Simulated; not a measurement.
Time series of an NVE run of composition GaSi15, cell Ga4Si60, brought to this temperature after a much hotter stage [in the run: it was liquid; density 2.62 g/cm³]. Computed with PBE (plane waves, PAW). Free energies are counted from the first row's. On the run's last frame a denser k-mesh moved the forces by 0.098 eV/Å rms, the static pressure by 0.09 GPa and the free energy by 2 meV/atom, which is about how far such values are converged.

```csv
t (fs),F − F0 (eV),E_kin (eV),P (GPa)
0.0,0.000,15.325,-0.75
102.0,-0.921,16.257,-1.43
204.0,-0.662,15.997,-0.28
306.0,-0.078,15.412,0.39
408.0,0.548,14.783,0.16
510.0,0.182,15.153,0.15
612.0,-1.499,16.835,0.85
714.0,0.809,14.526,-1.30
816.0,-0.939,16.272,-0.56
918.0,-0.182,15.505,1.03
1020.0,0.184,15.154,0.40
1122.0,0.886,14.450,-0.93
1224.0,0.087,15.244,-0.75
1326.0,0.857,14.477,0.79
1428.0,-0.073,15.404,0.69
1530.0,-1.136,16.468,-1.05
1632.0,-1.215,16.550,0.52
1734.0,-0.563,15.899,0.60
1836.0,-1.550,16.880,-0.04
1938.0,-0.196,15.530,-0.22
2040.0,-1.363,16.689,0.17
2142.0,-1.210,16.539,-0.50
2244.0,-0.258,15.585,0.42
2346.0,-1.547,16.875,-1.47
2448.0,-0.014,15.346,0.54
2550.0,-0.005,15.336,0.33
2652.0,-2.002,17.332,-0.53
2754.0,1.714,13.624,1.17
2856.0,-1.168,16.492,0.34
2958.0,0.216,15.117,-0.11
3060.0,-0.103,15.436,-0.99
3162.0,1.447,13.884,0.85
3264.0,-0.203,15.537,0.16
3366.0,-0.031,15.364,1.35
3468.0,0.687,14.647,0.15
3570.0,0.027,15.304,-0.12
3672.0,-0.686,16.014,0.62
3774.0,0.306,15.032,-1.49
3876.0,-1.138,16.472,-1.09
3978.0,-0.968,16.305,-0.84
4080.0,-1.153,16.482,-0.73
4182.0,-0.541,15.873,1.37
4284.0,-0.804,16.132,1.25
4386.0,-0.654,15.989,-0.51
4488.0,0.744,14.592,-0.59
4590.0,-0.484,15.824,-0.32
4692.0,-1.043,16.373,-0.37
4794.0,-0.101,15.438,-0.59
4896.0,0.130,15.202,-0.34
4998.0,0.552,14.780,1.27
5100.0,0.972,14.364,0.42
5202.0,-0.845,16.176,0.59
5304.0,1.278,14.056,-0.45
5406.0,0.032,15.306,-0.09
5508.0,-1.903,17.232,0.09
5610.0,0.899,14.431,-0.41
5712.0,-0.506,15.838,-0.11
5814.0,0.292,15.041,-0.76
5916.0,-1.442,16.777,-0.77
6018.0,0.815,14.522,0.00
6120.0,0.290,15.049,-0.27
6222.0,-0.743,16.071,0.41
6324.0,-1.205,16.535,-0.53
6426.0,0.789,14.551,1.36
6528.0,-0.725,16.055,-1.05
6630.0,0.670,14.666,1.13
6732.0,-0.270,15.606,-1.05
6834.0,0.197,15.138,0.60
6936.0,0.431,14.903,-1.06
7038.0,0.692,14.647,-0.12
```

Question: Estimate the mean temperature and pressure of the run and judge its energy conservation.

Answer: With 3N − 3 = 189 degrees of freedom, T = 2⟨E_kin⟩/((3N − 3)k_B) = 1917 ± 11 K over all steps; mean pressure -0.02 ± 0.08 GPa; F + E_kin drifts by 0.00 meV/atom per ps, negligible against the kinetic energy.
